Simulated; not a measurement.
The reference is MoTe2 in the 2H-MoS2 type structure (space group P6_3/mmc, No. 194; a = 3.434 Å, c = 13.330 Å; layered, stacked along the Cartesian z axis). Axes: x lies along a and z along c of the hexagonal cell.

Now apply this change: uniaxial strain ε_xx = +3.05 %, all other strain components held at zero; the atoms relax in the strained cell.

Levels (PAW): PBEsol-D3(BJ) (420 eV, without spin-orbit coupling); r2SCAN (500 eV, no spin-orbit coupling).

The geometry is relaxed with PBEsol-D3(BJ).

| Property | Value |
|---|---|
| PBEsol-D3(BJ) smallest direct gap | 0.94 eV |
| PBEsol-D3(BJ) lowest conduction level above the VBM at special points | Σ₀ 0.58 eV; C₀ 0.58 eV; A₀ 0.71 eV; E₀ 0.71 eV |
| PBEsol-D3(BJ) gap character | indirect, k = (0, 0.091, 0) in the run's primitive reciprocal basis → k = (0.182, 0.182, 0) in the run's primitive reciprocal basis |

With r2SCAN at the same geometry, the smallest direct gap goes up by 0.14 eV, from 0.94 eV to 1.08 eV; the lowest conduction level above the VBM at special points goes from Σ₀ 0.58 eV; C₀ 0.58 eV; A₀ 0.71 eV; E₀ 0.71 eV to Σ₀ 0.81 eV; C₀ 0.81 eV; A₀ 0.89 eV; E₀ 0.89 eV; the gap character stays indirect, k = (0, 0.091, 0) in the run's primitive reciprocal basis → k = (0.182, 0.182, 0) in the run's primitive reciprocal basis.

Single points use the geometry relaxed with PBEsol-D3(BJ). With Te present, leaving out spin-orbit coupling can change the band edges. No phonon test of stability was made. The program warned that a D3 coordination switch lies within reach, so dispersion energies are less smooth here. Labels are those of the standard path for the cell's own space group.
